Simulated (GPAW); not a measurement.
Worked example: self-consistent single point of BaP₄Pd₂ (I4/mmm, 7 atoms in the cell) in GPAW

Level of theory: LDA (Perdew-Wang 92), GPAW PAW datasets LDA (gpaw-data 1.0.1) (plane waves; GPAW 25.7.0).

This input was run:

```python
from ase import Atoms
from ase.units import GPa
from gpaw import GPAW, PW, FermiDirac

atoms = Atoms(['Ba', 'P', 'P', 'P', 'P', 'Pd', 'Pd'],
              cell=[[-3.421910, 3.421910, 2.986895],
                    [3.421910, -3.421910, 2.986895],
                    [3.421910, 3.421910, -2.986895]],
              positions=[[0.000000, 0.000000, 0.000000],
                         [3.421910, 1.873906, -0.000000],
                         [-0.000000, 1.548004, 2.986895],
                         [1.548004, 0.000000, 2.986895],
                         [1.873906, 3.421910, -0.000000],
                         [0.000000, 3.421910, 1.493448],
                         [3.421910, 0.000000, 1.493448]],
              pbc=True)

calc = GPAW(mode=PW(550),
            xc='LDA',
            kpts={'size': (6, 6, 6), 'gamma': True},
            occupations=FermiDirac(0.136),
            nbands=-15,
            convergence={'density': 1e-05, 'energy': 1e-05},
            symmetry={'symmorphic': False, 'tolerance': 0.0005},
            maxiter=100)

atoms.calc = calc

energy = atoms.get_potential_energy()
print('Energy (eV):', round(energy, 6))
forces = atoms.get_forces()
print('Forces (eV/Ang):')
print(forces.round(5))
stress = atoms.get_stress()
print('Stress (GPa, Voigt):', (stress / GPa).round(4))
```

Output, abridged:

```
Input parameters:
  convergence: {density: 1e-05,
                energy: 1e-05}
  kpts: {gamma: True,
         size: (6, 6, 6)}
  maxiter: 100
  mode: {ecut: 550.0,
         name: pw}
  nbands: -15
  occupations: {fixmagmom: False,
                name: fermi-dirac,
                width: 0.136}
  symmetry: {symmorphic: False,
             tolerance: 0.0005}

species:
  Ba:
    name: Barium
    Z: 56.0
    valence: 10
    core: 46
    charge: 0.0
    file: Ba.LDA.gz

    # Using partial waves for Ba as LCAO basis

  P:
    name: Phosphorus
    Z: 15.0
    valence: 5
    core: 10
    charge: 0.0
    file: P.LDA.gz

    # Using partial waves for P as LCAO basis

  Pd:
    name: Palladium
    Z: 46.0
    valence: 16
    core: 30
    charge: 0.0
    file: Pd.LDA.gz

    # Using partial waves for Pd as LCAO basis

Reference energy: -532394.352977  # eV

Spin-paired calculation

Convergence criteria:
 Maximum [total energy] change in last 3 cyles: 1e-05 eV / valence electron
 Maximum integral of absolute [dens]ity change: 1e-05 electrons / valence electron
 Maximum integral of absolute [eigenst]ate change: 4e-08 eV^2 / valence electron
 Maximum number of scf [iter]ations: 100

Symmetries present (total): 16
Symmetries with fractional translations: 0
216 k-points: 6 x 6 x 6 Monkhorst-Pack grid + [1/12,1/12,1/12]
30 k-points in the irreducible part of the Brillouin zone
       k-points in crystal coordinates                weights
   0:     0.00000000    0.00000000    0.00000000          1/216
   1:     0.16666667   -0.16666667    0.00000000          4/216
   2:     0.16666667   -0.16666667    0.16666667          4/216
   [... 7 lines left out ...]
          ...
  29:     0.50000000    0.50000000    0.50000000          1/216

Wave functions: Plane wave expansion
  Cutoff energy: 550.000 eV
  Number of coefficients (min, max): 4059, 4122
  Pulay-stress correction: 0.000000 eV/Ang^3 (de/decut=0.000000)

Occupation numbers: Fermi-Dirac:
  width: 0.1360  # eV

Eigensolver

Densities:
  Coarse grid: 32*32*32 grid
  Fine grid: 64*64*64 grid
  Total Charge: 0.000000

Density mixing:
  Method: separate
  Backend: pulay
  Linear mixing parameter: 0.05
  old densities: 5
  Damping of long wavelength oscillations: 50

Hamiltonian:
  XC and Coulomb potentials evaluated on a 64*64*64 grid
  External potential:
    NoExternalPotential

Number of atoms: 7
Number of atomic orbitals: 45
Number of bands in calculation: 46
Number of valence electrons: 62
Bands to converge: occupied

Density initialized from atomic densities
  45 bands from LCAO basis set
  1 band from random numbers

Atomic positions and initial magnetic moments

Positions:
   0 Ba     0.000000    0.000000    0.000000    ( 0.0000,  0.0000,  0.0000)
   1 P      3.421910    1.873906   -0.000000    ( 0.0000,  0.0000,  0.0000)
   2 P     -0.000000    1.548004    2.986895    ( 0.0000,  0.0000,  0.0000)
   3 P      1.548004    0.000000    2.986895    ( 0.0000,  0.0000,  0.0000)
   4 P      1.873906    3.421910   -0.000000    ( 0.0000,  0.0000,  0.0000)
   5 Pd     0.000000    3.421910    1.493448    ( 0.0000,  0.0000,  0.0000)
   6 Pd     3.421910    0.000000    1.493448    ( 0.0000,  0.0000,  0.0000)

Unit cell:
           periodic     x           y           z      points  spacing
  1. axis:    yes   -3.421910    3.421910    2.986895    32     0.1406
  2. axis:    yes    3.421910   -3.421910    2.986895    32     0.1406
  3. axis:    yes    3.421910    3.421910   -2.986895    32     0.1512

  Lengths:   5.686869   5.686869   5.686869
  Angles:  106.013451 106.013451 116.632997

Effective grid spacing dv^(1/3) = 0.1622

     iter     time        total  log10-change:
                         energy   eigst   dens
iter:   1 --:--:--   -49.110877
iter:   2 --:--:--   -45.669801   -0.67  -1.04
iter:   3 --:--:--   -42.246280   -0.90  -1.15
iter:   4 --:--:--   -41.972783   -1.44  -1.32
iter:   5 --:--:--   -41.828092   -1.65  -1.43
iter:   6 --:--:--   -41.781259   -2.55  -1.99
iter:   7 --:--:--   -42.016129   -1.71  -2.10
iter:   8 --:--:--   -41.768198   -1.60  -1.88
iter:   9 --:--:--   -41.746852   -3.11  -2.45
iter:  10 --:--:--   -41.745844   -4.39  -2.73
iter:  11 --:--:--   -41.745559   -3.79  -2.98
iter:  12 --:--:--   -41.745593c  -4.98  -3.24
iter:  13 --:--:--   -41.745512c  -6.06  -3.23
iter:  14 --:--:--   -41.745240c  -5.46  -3.24
iter:  15 --:--:--   -41.745454c  -5.84  -3.28
iter:  16 --:--:--   -41.745164c  -5.33  -3.22
iter:  17 --:--:--   -41.745094c  -5.88  -3.41
iter:  18 --:--:--   -41.745032c  -6.03  -3.50
iter:  19 --:--:--   -41.745006c  -6.43  -3.71
iter:  20 --:--:--   -41.744974c  -6.05  -3.78
iter:  21 --:--:--   -41.744967c  -6.74  -3.92
iter:  22 --:--:--   -41.744966c  -7.09  -3.97
iter:  23 --:--:--   -41.744969c  -7.84c -4.12
iter:  24 --:--:--   -41.744981c  -6.64  -4.23
iter:  25 --:--:--   -41.744980c  -8.12c -4.67
iter:  26 --:--:--   -41.744975c  -7.74c -4.71
iter:  27 --:--:--   -41.744976c  -9.08c -4.89
iter:  28 --:--:--   -41.744976c  -9.04c -4.95
iter:  29 --:--:--   -41.744977c  -8.73c -5.21c

Converged after 29 iterations.

Dipole moment: (0.000000, -0.000000, 0.000006) |e|*Ang

Energy contributions relative to reference atoms: (reference = -532394.352977)

Kinetic:        +16.012849
Potential:      -20.717610
External:        +0.000000
XC:             -36.492978
Entropy (-ST):   -0.121625
Local:           -0.486426
SIC:             +0.000000
--------------------------
Free energy:    -41.805790
Extrapolated:   -41.744977

Showing only first 2 kpts
 Kpt  Band  Eigenvalues  Occupancy
  0    29      5.79279    2.00000
  0    30      6.57573    1.99996
  0    31      7.50422    1.96145
  0    32      9.81599    0.00000

  1    29      6.26658    2.00000
  1    30      6.93467    1.99940
  1    31      7.63323    1.90342
  1    32      9.86425    0.00000

Fermi level: 8.03864

No gap
No difference between direct/indirect transitions
Energy (eV): -41.744977

Forces in eV/Ang:
  0 Ba   -0.00000   -0.00000    0.00000
  1 P     0.00000   -0.46566   -0.00000
  2 P     0.00000    0.46566    0.00000
  3 P     0.46566    0.00000    0.00000
  4 P    -0.46566    0.00000   -0.00000
  5 Pd    0.00000   -0.00000    0.00000
  6 Pd    0.00000   -0.00000    0.00000

Stress tensor:
     0.023211     0.000000    -0.000000
     0.000000     0.023211     0.000000
    -0.000000     0.000000     0.032891
Stress (GPa, Voigt): [ 3.7188  3.7188  5.2697  0.     -0.      0.    ]
```

The run converged in 29 iterations. GPAW prints stress with tension positive.

The starting cell comes from a database of computed structures (which also holds hypothetical and non-ambient phases and stackings), without a prior relaxation at this level. Spin polarisation is off. With a pressure of about -4 GPa the cell is away from its equilibrium volume at this level.
